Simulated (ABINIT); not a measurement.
# Worked example: self-consistent single point of CdIn₂S₄ (Fd-3m, 14 atoms in the cell) in ABINIT

Method of the run: PBE, PAW (JTH v2.0 PBE PAW) (plane waves; ABINIT).

This input was run:

```
# CdIn2S4, JTH v2.0 PBE PAW
pp_dirpath "./"
pseudos "Cd.GGA_PBE-JTH.xml, In.GGA_PBE-JTH.xml, S.GGA_PBE-JTH.xml"
acell 14.7774150221 14.7774150221 14.7774150221
rprim
        -0.0000000000    0.7071067812    0.7071067812
         0.7071067812   -0.0000000000    0.7071067812
         0.7071067812    0.7071067812   -0.0000000000
natom 14
ntypat 3
znucl 48 49 16
typat 1 1 2 2 2 2 3 3 3 3 3 3 3 3
xred
         0.0000000000    0.0000000000    0.0000000000
         0.2500000000    0.2500000000    0.2500000000
         0.6250000000    0.1250000000    0.6250000000
         0.1250000000    0.6250000000    0.6250000000
         0.6250000000    0.6250000000    0.1250000000
         0.6250000000    0.6250000000    0.6250000000
         0.3860000000    0.8420000000    0.3860000000
         0.4080000000    0.8640000000    0.8640000000
         0.3860000000    0.3860000000    0.8420000000
         0.8640000000    0.4080000000    0.8640000000
         0.3860000000    0.3860000000    0.3860000000
         0.8640000000    0.8640000000    0.8640000000
         0.8420000000    0.3860000000    0.3860000000
         0.8640000000    0.8640000000    0.4080000000
ecut 571 eV
pawecutdg 1143 eV
pawxcdev 0
occopt 7
tsmear 0.00036749
nband 77
kptopt 1
ngkpt 3 3 3
nshiftk 1
shiftk 0 0 0
nstep 80
toldfe 1.0e-09
prtwf 0
prtden 0
enunit 2
```

Log, with long lists cut:

```
 Symmetries : space group Fd -3 m (#227); Bravais cF (face-center cubic)

 -outvars: echo values of preprocessed input variables --------
            acell      1.4777415022E+01  1.4777415022E+01  1.4777415022E+01 Bohr
             ecut      2.09838648E+01 Hartree
           enunit           2
              ixc     -101130
         kptrlatt        3    0    0      0    3    0      0    0    3
          kptrlen      4.43322451E+01
            natom          14
            nband          77
            ngfft          64      64      64
          ngfftdg          90      90      90
             nkpt           4
            nstep          80
             nsym          48
           ntypat           3
           occopt           7
        pawecutdg      4.20044789E+01 Hartree
         pawxcdev           0
            rprim     -0.0000000000E+00  7.0710678120E-01  7.0710678120E-01
                       7.0710678120E-01 -0.0000000000E+00  7.0710678120E-01
                       7.0710678120E-01  7.0710678120E-01 -0.0000000000E+00
          spgroup         227
           toldfe      1.00000000E-09 Hartree
           tsmear      3.67490000E-04 Hartree
            typat      1  1  2  2  2  2  3  3  3  3  3  3  3  3
           useylm           1
             xred      0.0000000000E+00  0.0000000000E+00  0.0000000000E+00
                       2.5000000000E-01  2.5000000000E-01  2.5000000000E-01
                       6.2500000000E-01  1.2500000000E-01  6.2500000000E-01
                       1.2500000000E-01  6.2500000000E-01  6.2500000000E-01
                       6.2500000000E-01  6.2500000000E-01  1.2500000000E-01
                       6.2500000000E-01  6.2500000000E-01  6.2500000000E-01
                       3.8600000000E-01  8.4200000000E-01  3.8600000000E-01
                       4.0800000000E-01  8.6400000000E-01  8.6400000000E-01
                       3.8600000000E-01  3.8600000000E-01  8.4200000000E-01
   [... lines left out ...]
                       8.4200000000E-01  3.8600000000E-01  3.8600000000E-01
                       8.6400000000E-01  8.6400000000E-01  4.0800000000E-01
            znucl       48.00000   49.00000   16.00000

== DATASET  1 ==================================================================

 Real(R)+Recip(G) space primitive vectors, cartesian coordinates (Bohr,Bohr^-1):
 R(1)=  0.0000000 10.4492104 10.4492104  G(1)= -0.0478505  0.0478505  0.0478505
 R(2)= 10.4492104  0.0000000 10.4492104  G(2)=  0.0478505 -0.0478505  0.0478505
 R(3)= 10.4492104 10.4492104  0.0000000  G(3)=  0.0478505  0.0478505 -0.0478505
 Unit cell volume ucvol=  2.2818149E+03 bohr^3
 Angles (23,13,12)=  6.00000000E+01  6.00000000E+01  6.00000000E+01 degrees

 Coarse grid specifications (used for wave-functions):

 getcut: wavevector=  0.0000  0.0000  0.0000  ngfft=  64  64  64
         ecut(hartree)=     20.984   => boxcut(ratio)=   2.10026

 Fine grid specifications (used for densities):

 getcut: wavevector=  0.0000  0.0000  0.0000  ngfft=  90  90  90
         ecut(hartree)=     42.004   => boxcut(ratio)=   2.08778

   2.23368037E+04                                ecore*ucvol(ha*bohr**3)

_setup2: Arith. and geom. avg. npw (full set) are   10467.889   10467.887
--- !BeginCycle
solver: {iscf: 17, nstep: 80, nline: 4, wfoptalg: 10, }
tolerances: {toldfe: 1.00E-09, }
...

     iter   Etot(hartree)      deltaE(h)  residm     nres2
 ETOT  1  -409.60689084628    -4.096E+02 2.221E-01 2.820E+01
 ETOT  2  -410.15919367848    -5.523E-01 9.108E-03 8.605E+00
 ETOT  3  -410.15264096675     6.553E-03 8.645E-03 1.763E+00
 ETOT  4  -410.15422778713    -1.587E-03 3.041E-03 2.012E-01
 ETOT  5  -410.15638342927    -2.156E-03 2.934E-03 5.861E-02
 ETOT  6  -410.15748669172    -1.103E-03 1.128E-03 1.122E-02
   [... 19 lines left out ...]
 ETOT 26  -410.15871120840    -4.489E-09 3.319E-05 5.767E-10
 ETOT 27  -410.15871121087    -2.472E-09 4.775E-05 8.329E-09
 ETOT 28  -410.15871121224    -1.366E-09 2.904E-05 3.722E-09
 ETOT 29  -410.15871121300    -7.674E-10 4.153E-05 9.157E-09
 ETOT 30  -410.15871121341    -4.073E-10 2.515E-05 1.264E-09
 At SCF step   30, etot is converged :
  for the second time, diff in etot=  4.073E-10 < toldfe=  1.000E-09

 Cartesian components of stress tensor (hartree/bohr^3)
  sigma(1 1)=  1.75209404E-05  sigma(3 2)=  0.00000000E+00
  sigma(2 2)=  1.75209404E-05  sigma(3 1)=  0.00000000E+00
  sigma(3 3)=  1.75209404E-05  sigma(2 1)=  0.00000000E+00

 ----iterations are completed or convergence reached----

 reduced coordinates (array xred) for   14 atoms
       0.000000000000      0.000000000000      0.000000000000
       0.250000000000      0.250000000000      0.250000000000
       0.625000000000      0.125000000000      0.625000000000
       0.125000000000      0.625000000000      0.625000000000
       0.625000000000      0.625000000000      0.125000000000
       0.625000000000      0.625000000000      0.625000000000
       0.386000000000      0.842000000000      0.386000000000
       0.408000000000      0.864000000000      0.864000000000
       0.386000000000      0.386000000000      0.842000000000
       0.864000000000      0.408000000000      0.864000000000
       0.386000000000      0.386000000000      0.386000000000
       0.864000000000      0.864000000000      0.864000000000
       0.842000000000      0.386000000000      0.386000000000
       0.864000000000      0.864000000000      0.408000000000
 cartesian forces (eV/Angstrom) at end:
    1      0.00000000000000     0.00000000000000    -0.00000000000000
    2      0.00000000000000     0.00000000000000    -0.00000000000000
    3      0.00000000000000     0.00000000000000    -0.00000000000000
    4      0.00000000000000     0.00000000000000    -0.00000000000000
    5      0.00000000000000     0.00000000000000    -0.00000000000000
    6      0.00000000000000     0.00000000000000    -0.00000000000000
    7      0.16605971509912    -0.16605971509912     0.16605971509912
    8      0.16605971509912    -0.16605971509912    -0.16605971509912
    9      0.16605971509912     0.16605971509912    -0.16605971509912
   10     -0.16605971509912     0.16605971509912    -0.16605971509912
   11     -0.16605971509912    -0.16605971509912    -0.16605971509912
   [... lines left out ...]
 Fermi (or HOMO) energy (hartree) =   0.14599   Average Vxc (hartree)=  -0.34253
 Fermi (or HOMO) energy (eV) =   3.97252   Average Vxc (eV)=  -9.32082
   [... lines left out ...]
  -3.65846   -3.63859   -3.63859   -3.63859   -3.62777   -3.62777   -1.60814   -1.57997
  -1.57997   -1.57997   -1.00647    0.10359    0.10359    1.51980    1.51980    1.51980
   1.98011    1.98011    1.98011    3.15215    3.15215    3.15215    3.26664    3.26664
   3.26664    3.36974    3.36974    3.50140    3.50140    3.50140    4.56275    5.62327
   5.62327    5.62327    5.85401    7.25318    7.90116    7.90116    7.90116    9.49763
   9.49763    9.49764    9.98934    9.98938   10.34808
 prteigrs : prtvol=0 or 1, do not print more k-points.

--- !EnergyTerms
comment             : Components of total free energy in Hartree
kinetic             :  1.17204773897806E+02
hartree             :  1.33297961194909E+02
xc                  : -6.60374947077132E+01
Ewald energy        : -2.91656756456675E+02
psp_core            :  9.78905151969650E+00
local_psp           : -3.75702788296889E+02
spherical_terms     :  6.29465743714828E+01
internal            : -4.10158678477384E+02
'-kT*entropy'       : -1.61561368110562E-18
total_energy        : -4.10158678477384E+02
total_energy_eV     : -1.11609852435584E+04
...

-Cartesian components of stress tensor (GPa)         [Pressure= -5.1548E-01 GPa]
- sigma(1 1)=  5.15483778E-01  sigma(3 2)=  0.00000000E+00
- sigma(2 2)=  5.15483778E-01  sigma(3 1)=  0.00000000E+00
- sigma(3 3)=  5.15483778E-01  sigma(2 1)=  0.00000000E+00

 Calculation completed.
```

The run converged in 30 iterations.

The starting cell has typed, rounded lattice constants, without a prior relaxation at this level. Its lattice was rescaled by a random factor within 2.5 % of one.

Cost on one core of a shared machine: roughly 7 min.
